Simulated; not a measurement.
## A computed series for Pd: response to strain

The reference is Pd in the fcc (Cu type) structure (space group Fm-3m, No. 225; a = 3.945 Å; relaxed with 0.1 eV smearing). Axes: x, y, z lie along the cube axes.

Strains are applied to the cell and any free atomic positions relax.

Level of theory: PBE, PAW, cutoff 420 eV, without spin-orbit coupling.

Notes on the quantities. pressure: mean of the normal stresses, compression positive; energy relative to the base: free energy F.

```
variant                      pressure  energy relative to the base  shortest interatomic distance
---------------------------  --------  ---------------------------  -----------------------------
base                          0.0 GPa                   0 meV/atom                        2.790 Å
tensor shear ε_xy = +2.00 %         ?                +5.6 meV/atom                        2.734 Å
tensor shear ε_xy = +1.71 %   0.2 GPa                +4.1 meV/atom                              ?
tensor shear ε_xy = +0.29 %   0.0 GPa                +0.1 meV/atom                        2.782 Å
tensor shear ε_xy = +0.57 %   0.0 GPa                +0.5 meV/atom                        2.774 Å
tensor shear ε_xy = +1.43 %   0.1 GPa                +2.9 meV/atom                        2.750 Å
tensor shear ε_xy = +1.14 %   0.1 GPa                +1.8 meV/atom                              ?
tensor shear ε_xy = +0.86 %   0.0 GPa                +1.0 meV/atom                              ?
```

Question: Complete the table.

Answer: 
- tensor shear ε_xy = +2.00 %, pressure: 0.3 GPa
- tensor shear ε_xy = +1.71 %, shortest interatomic distance: 2.742 Å
- tensor shear ε_xy = +1.14 %, shortest interatomic distance: 2.758 Å
- tensor shear ε_xy = +0.86 %, shortest interatomic distance: 2.766 Å

No phonon test of stability was made. The final runs are not spin-polarised.
